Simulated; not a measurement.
Band offsets of GaP less AlP at a (001) junction, both in the zinc blende type on the lattice of Si strained by -2 %, plain interfaces, from a 6/6 superlattice relaxed at PBE. Every level ran on that geometry; hybrids on coarser meshes.

Methods: PBE (plane waves to 420 eV, PAW); PBE with spin-orbit coupling (plane waves to 420 eV, PAW); HSE06 (plane waves to 420 eV, PAW); HSE06 with spin-orbit coupling (plane waves to 420 eV, PAW). Geometries and values that name no level are of the first. Values not marked SOC have no spin–orbit coupling; PBE gaps are too small against experiment. Its k-point mesh 6×6×1, Fermi–Dirac width 0.01 eV. HSE06 ran on meshes of its own (5×5×4, 5×5×1, 5×5×3); its edges and gaps are taken over the mesh and over extra points off it, mostly where PBE has its edges.

| level | valence offset (eV) | conduction offset (eV) | alignment |
|---|---|---|---|
| PBE | +0.52 | +0.48 | type II |
| PBE+SOC | +0.52 | +0.48 | type II |
| HSE06 edges, PBE line-up | [?] | [?] | [?] |
| HSE06 | [?] | [?] | – |
| HSE06+SOC | [?] | [?] | [?] |

Question: Fill in the missing entries.

Answer: 
- HSE06 edges, PBE line-up, valence offset (eV): +0.56
- HSE06 edges, PBE line-up, conduction offset (eV): +0.50
- HSE06 edges, PBE line-up, alignment: type II
- HSE06, valence offset (eV): +0.56
- HSE06, conduction offset (eV): +0.50
- HSE06+SOC, valence offset (eV): +0.57
- HSE06+SOC, conduction offset (eV): +0.50
- HSE06+SOC, alignment: type II

Against the last row, PBE's valence offset differs by -0.05 eV and its conduction offset by -0.02 eV (PBE less that row).
